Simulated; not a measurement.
Given:

End structure of the (0001) surface of corundum in its 1x1 cell (cut with top plane Al, bottom plane Al):

```
CELL_PARAMETERS angstrom
      4.80875     0.00000     0.00000
     -2.40438     4.16450     0.00000
      0.00000     0.00000    27.50000
ATOMIC_POSITIONS crystal
  Al 0.66667 0.33333 0.37743
  O  0.65631 0.68187 0.38078
  O  0.31813 0.97443 0.38078
  O  0.02557 0.34369 0.38078
  Al 0.00000 0.00000 0.41229
  Al 0.33333 0.66667 0.42276
  O  0.31288 0.31024 0.45957
  O  0.99736 0.68712 0.45957
  O  0.68976 0.00264 0.45957
  Al 0.66667 0.33333 0.49258
  Al 0.00000 0.00000 0.50742
  O  0.97691 0.33070 0.54043
  O  0.66930 0.64621 0.54043
  O  0.35379 0.02309 0.54043
  Al 0.33333 0.66667 0.57724
  Al 0.66667 0.33333 0.58771
  O  0.64110 0.98964 0.61922
  O  0.34854 0.35890 0.61922
  O  0.01036 0.65146 0.61922
  Al 0.00000 0.00000 0.62257
```

Slab: 20 atoms, Al8O12, 8.3 Å thick at the start (thin: gaps and levels are the slab's own); k 6x6x1, smearing 0.025 eV, dipole-corrected; all atoms relaxed; held to the start's symmetry, so lower structures may exist; no spin, no spin-orbit, no U.

Question: What highest filled level below the top vacuum level does the program with PBE give?

Answer: 6.56 eV

Question: Give the gap of the slab on its k-mesh at the level PBE.

Answer: 4.73 eV
